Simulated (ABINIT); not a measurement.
# A series of runs on CaMg₂Bi₂ (P-3m1, 5 atoms in the cell)

```xyz
5
Lattice="4.7564 0.0000 0.0000 -2.3782 4.1191 0.0000 0.0000 0.0000 7.7209" Properties=species:S:1:pos:R:3 pbc="T T T"
Ca     0.0000     0.0000     0.0000
Mg     2.3782     1.3730     2.8748
Mg     0.0000     2.7461     4.8461
Bi     0.0000     2.7461     1.8671
Bi     2.3782     1.3730     5.8538
```

Base run A: PBEsol, PAW (JTH v2.0 PBE PAW, files made for PBE) in ABINIT, self-consistent single point.

Its settings: pseudos = [Ca.GGA_PBE-JTH.xml, Mg.GGA_PBE-JTH.xml, Bi.GGA_PBE-JTH.xml]; ecut = 20 Ha; pawecutdg = 40 Ha; ixc = -116133; occopt = 7; tsmear = 0.05 eV; ngkpt = 6 6 3; nshiftk = 1; shiftk = 0 0 0; potentials = JTH v2.0 PBE PAW; nband = 39; kptopt = 1; nstep = 80; tolvrs = 1e-10.

The starting cell comes from a database of computed structures (which also holds hypothetical and non-ambient phases and stackings), without a prior relaxation at this level. Its lattice was rescaled by a random factor within 2.5 % of one. Spin-orbit coupling is off. The potentials were made for another functional than the one used.

ΔF is the free energy per atom less that of run A. 

These are the values that this program gave, and no reference: the one-centre exchange-correlation terms come from a truncated expansion.

```
run    diemac, dielng  ΔF (meV/atom)  pressure (GPa)  largest force (eV/Å)  gap on the mesh (eV)  iterations
---  ----------------  -------------  --------------  --------------------  --------------------  ----------
A    default, default           0.00           -1.04                 0.115                 0.441          16
B          1, default           0.00           -1.04                 0.115                 0.441          18
C          2, default           0.00           -1.04                 0.115                 0.441          15
D          5, default           0.00           -1.04                 0.115                 0.441          15
E         12, default           0.00           -1.04                 0.115                 0.441          15
F         30, default           0.00           -1.04                 0.115                 0.441          15
G        100, default           0.00           -1.04                 0.115                 0.441          16
H      1e+06, default           0.00           -1.04                 0.115                 0.441          16
I        50, 0.5 bohr           0.00           -1.04                 0.115                 0.441          23
J          50, 2 bohr           0.00           -1.04                 0.115                 0.441          13
```

Runs B, C, D, E, F, G, H, I, J gave the same state as A (within 1 meV/atom). The fewest iterations to that state were 13 (J); the most were 23.
